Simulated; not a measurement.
Structures of equal composition on the (110) surface of bcc Mo: a layer of Mn in place of the second plane; a layer of Mn in place of the third plane. The slabs share one bottom face, and each structure is named by its start. These are constructed structures in small cells; real faces may alloy, dewet or reconstruct in larger ones, and not all known structures of the face are among them. Slabs of about 11 Å, Fermi-Dirac smearing of 0.1 eV. Bottom of the slabs: a bare face, its two planes held. Relaxed from the named starts with such symmetry as they have, on meshes of like density; energies extrapolated to zero smearing; spin only where a row says so; no spin-orbit coupling, no U. Brackets mark spin-polarised runs, whose order is one that fits the cell.

All values below come from PBE (plane waves to 420 eV, PAW).

Task: Rank these by energy per 1x1 cell (lowest first), as PBE gives it.

Result: a layer of Mn in place of the third plane (0.000 eV [spin, 1.8 μB a cell]), a layer of Mn in place of the second plane (0.020 eV [spin, 1.6 μB a cell])
